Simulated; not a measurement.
Take BaHfO$_{3}$ in the cubic perovskite structure (space group Pm-3m, No. 221; a = 4.1575 Å) as the base.

It is then changed as follows: a negative pressure, −2 GPa.

Levels (PAW): PBEsol (420 eV, no spin-orbit coupling); HSE06 (420 eV, no spin-orbit coupling).

The geometry is relaxed with PBEsol.

| Item | Result |
|---|---|
| PBEsol lowest conduction level above the VBM at special points | Γ 3.56 eV; X 4.03 eV; R 6.06 eV |

Question: How does going to HSE06 change the lowest conduction level above the VBM at special points?

Answer: The lowest conduction level above the VBM at special points goes from Γ 3.56 eV; X 4.03 eV; R 6.06 eV to Γ 5.19 eV; X 5.72 eV; R 7.69 eV.

Single points use the geometry relaxed with PBEsol. The hybrid gap comes from the SCF mesh plus the semilocal run's edge points and a few special points and is an upper bound. The levels and masses belong to the bands next to the band gap. Load acts through the strain it causes; cell and atoms are relaxed under it. No phonon test of stability was made. The base started in P4mm and relaxed to Pm-3m at this level.
